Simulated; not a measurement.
Structure of amorphous Si16La2O37 on rock-salt TiN (001) (periodic cell): Atoms 1 to 72 are the crystal's; the lateral cell is the crystal's, and c was relaxed. No test for moments was run.

```
La2Ti36N36O37Si16
1.0
    9.00904     0.00000     0.00000
    0.00000     9.00904     0.00000
    0.00000     0.00000    18.38412
N Ti Si La O
36 36 16 2 37
Direct
  0.00415   0.98637   0.03161
  0.00421   0.32153   0.02874
  0.00905   0.65334   0.02749
  0.33762   0.98992   0.02421
  0.33522   0.32336   0.02218
  0.33581   0.65614   0.02325
  0.66933   0.99218   0.00304
  0.66851   0.32170   0.02378
  0.67010   0.65193   0.02649
  0.17062   0.15648   0.13875
  0.17174   0.48971   0.13907
  0.17220   0.82374   0.14015
  0.50580   0.15639   0.13435
  0.50389   0.49021   0.13741
  0.50468   0.82486   0.13661
  0.83599   0.15628   0.13775
  0.83634   0.48909   0.13802
  0.83636   0.82456   0.13858
  0.00326   0.99220   0.25822
  0.00343   0.32632   0.25756
  0.00379   0.65884   0.25884
  0.33684   0.99243   0.25755
  0.33846   0.32454   0.25686
  0.33788   0.65870   0.25609
  0.67009   0.99264   0.25470
  0.67051   0.32570   0.25461
  0.67067   0.65921   0.25759
  0.16721   0.16048   0.37448
  0.17389   0.49268   0.36871
  0.16636   0.82702   0.37010
  0.50598   0.15828   0.36661
  0.50549   0.49313   0.36802
  0.50480   0.82982   0.36768
  0.83593   0.16060   0.36744
  0.83533   0.49688   0.37057
  0.83578   0.82986   0.37130
  0.16919   0.15062   0.01895
  0.16995   0.48925   0.03308
  0.17222   0.82367   0.03339
  0.49678   0.17005   0.00254
  0.50356   0.49059   0.03030
  0.49372   0.81785   0.02656
  0.84280   0.16009   0.03109
  0.83617   0.48566   0.01675
  0.85435   0.80995   0.02347
  0.00407   0.99071   0.14406
  0.00301   0.32171   0.14237
  0.99929   0.65537   0.14461
  0.34137   0.99589   0.14124
  0.33890   0.31655   0.14078
  0.34036   0.66001   0.14094
  0.66820   0.99117   0.13918
  0.66858   0.32250   0.14072
  0.67331   0.65826   0.13950
  0.17176   0.16074   0.25617
  0.17173   0.48943   0.25310
  0.17230   0.82402   0.25597
  0.50371   0.15672   0.25390
  0.50531   0.49231   0.25126
  0.50650   0.82752   0.25277
  0.83550   0.15875   0.25255
  0.83677   0.49468   0.25572
  0.83261   0.82495   0.25453
  0.99406   0.99703   0.36507
  0.00686   0.32867   0.37034
  0.99958   0.65640   0.36714
  0.34035   0.00039   0.36981
  0.33744   0.32399   0.37124
  0.34821   0.64813   0.36587
  0.66739   0.99805   0.38309
  0.67108   0.32844   0.36453
  0.67172   0.66867   0.37763
  0.08624   0.98672   0.74198
  0.52579   0.69412   0.83491
  0.69788   0.92534   0.91390
  0.46969   0.77131   0.66910
  0.25556   0.52404   0.65485
  0.56438   0.07804   0.65987
  0.64221   0.60699   0.56061
  0.83808   0.37203   0.52574
  0.03960   0.64575   0.76491
  0.29407   0.48315   0.81308
  0.61494   0.17825   0.82634
  0.78707   0.06844   0.55045
  0.23006   0.78571   0.46603
  0.15872   0.15555   0.83546
  0.78789   0.48450   0.83498
  0.51115   0.32168   0.53267
  0.16279   0.16594   0.54703
  0.95522   0.78465   0.60192
  0.85303   0.47424   0.91555
  0.99846   0.82327   0.75910
  0.67242   0.33909   0.48418
  0.34686   0.47541   0.72851
  0.68839   0.63189   0.82042
  0.24089   0.01314   0.79119
  0.37049   0.29265   0.48177
  0.07688   0.71785   0.50286
  0.53874   0.82589   0.89747
  0.44379   0.94486   0.65007
  0.51397   0.20312   0.60028
  0.00875   0.13511   0.78128
  0.27945   0.95846   0.48621
  0.42764   0.55080   0.86418
  0.83694   0.23427   0.58307
  0.46602   0.75919   0.75763
  0.69778   0.33589   0.81312
  0.63025   0.71384   0.63352
  0.21550   0.38668   0.60559
  0.91531   0.51919   0.77405
  0.98862   0.34802   0.48100
  0.81250   0.52847   0.57116
  0.13343   0.12549   0.91942
  0.50159   0.18362   0.89618
  0.72480   0.00508   0.63088
  0.55784   0.13693   0.74297
  0.09827   0.98856   0.65450
  0.33795   0.68009   0.62815
  0.65394   0.68779   0.48430
  0.94368   0.99350   0.52604
  0.16892   0.61445   0.82404
  0.72876   0.04333   0.84851
  0.23264   0.32112   0.83198
  0.09622   0.60694   0.68120
  0.84149   0.81997   0.91973
  0.66875   0.03605   0.48663
  0.51426   0.48272   0.57278
```

All values below come from PBE, scalar-relativistic without spin-orbit coupling (plane waves to 420 eV, PAW).

The film was packed at random, melted and quenched on the CHGNet potential while the crystal's atoms were held, annealed with the faces free, and all was then relaxed with DFT. O and N atoms were pushed apart under 1.9 Å during the dynamics, to hinder bonds among them. The hot cell started wider than the set density and was brought back towards it in steps. It is the lowest in DFT energy of 8 quenches. It is a model cell: composition and starting density were chosen by hand. No dispersion term was used.

Cut-offs for bonds: N-N 1.70 Å, N-Ti 2.62 Å, N-Si 2.18 Å, N-La 3.06 Å, N-O 1.64 Å, Ti-Ti 3.12 Å, Ti-Si 2.78 Å, Ti-La 3.54 Å, Ti-O 2.49 Å, Si-Si 2.60 Å, Si-La 3.20 Å, Si-O 1.92 Å, La-La 3.96 Å, La-O 3.00 Å, O-O 1.58 Å. Two cations that share two anions don't count as bonded, nor two that share one unless they lie closer than Ti-Ti 3.04 Å, Ti-Si 2.71 Å, Ti-La 3.45 Å, Si-Si 2.38 Å, Si-La 3.11 Å, La-La 3.85 Å.

Task: Which bonds join crystal and film, and how many per nm² of interface (two interfaces a cell)?

Result: Ti-O: 11 (6.8 per nm²), N-Si: 2 (1.2 per nm²), Ti-Si: 1 (0.6 per nm²).

Task: Give the coordination and bond lengths of the film's atoms.

Result: 
```yaml
Mean coordination of Si by anions: 3.94 (1 with 3, 15 with 4); 1 close contacts or bonds to cations besides
Mean coordination of La by anions: 6.50 (1 with 6, 1 with 7)
Mean coordination of O: 2.30 (26 with 2, 11 with 3)
Mean Si-O bond: 1.642 Å (spread 0.033 Å, 61 counted)
Mean La-O bond: 2.540 Å (spread 0.208 Å, 13 counted)
Bond angle at Si: mean 109.0°, spread 8.8°
Bond angle at La: mean 101.7°, spread 30.4°
Bond angle at O: mean 124.1°, spread 21.7°
```

Task: How many Si atoms have 0, 1, 2, 3 and 4 or more oxygen neighbours?

Result: 2: 1, 3: 1, 4: 14.
